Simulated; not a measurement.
CdSe: response to strain

Start from CdSe in the zinc blende structure (space group F-43m, No. 216; a = 6.196 Å). Axes: x, y, z lie along the cube axes.

Strains are applied to the cell and any free atomic positions relax; under biaxial strain the out-of-plane vector relaxes too.

Level of theory: PBE, PAW, cutoff 420 eV, without spin-orbit coupling.

Notes on the quantities. pressure: mean of the normal stresses, compression positive.

| change | volume per atom | pressure | band gap |
|---|---|---|---|
| base | 29.74 Å³ | -0.1 kbar | 0.49 eV |
| biaxial strain −3.00 %, plane normal [001], relaxed out of plane | 29.11 Å³ | 9.0 kbar | 0.45 eV |
| biaxial strain −2.50 %, plane normal [001], relaxed out of plane | 29.22 Å³ | 7.4 kbar | 0.46 eV |
| biaxial strain −2.00 %, plane normal [001], relaxed out of plane | 29.33 Å³ | 5.8 kbar | 0.47 eV |
| biaxial strain −1.50 %, plane normal [001], relaxed out of plane | 29.44 Å³ | 4.3 kbar | 0.47 eV |
| biaxial strain −0.50 %, plane normal [001], relaxed out of plane | 29.64 Å³ | 1.4 kbar | 0.49 eV |
| biaxial strain +0.50 %, plane normal [001], relaxed out of plane | 29.82 Å³ | -1.4 kbar | 0.46 eV |
| biaxial strain +1.00 %, plane normal [001], relaxed out of plane | 29.91 Å³ | -2.7 kbar | 0.44 eV |
| biaxial strain +1.50 %, plane normal [001], relaxed out of plane | 29.99 Å³ | -4.0 kbar | 0.41 eV |
| biaxial strain +2.00 %, plane normal [001], relaxed out of plane | (withheld) | (withheld) | (withheld) |

Question: Some entries are withheld; estimate them.

Answer: 
- biaxial strain +2.00 %, plane normal [001], relaxed out of plane, volume per atom: 30.06 Å³
- biaxial strain +2.00 %, plane normal [001], relaxed out of plane, pressure: -5.3 kbar
- biaxial strain +2.00 %, plane normal [001], relaxed out of plane, band gap: 0.38 eV

Stability against distortions was not tested.
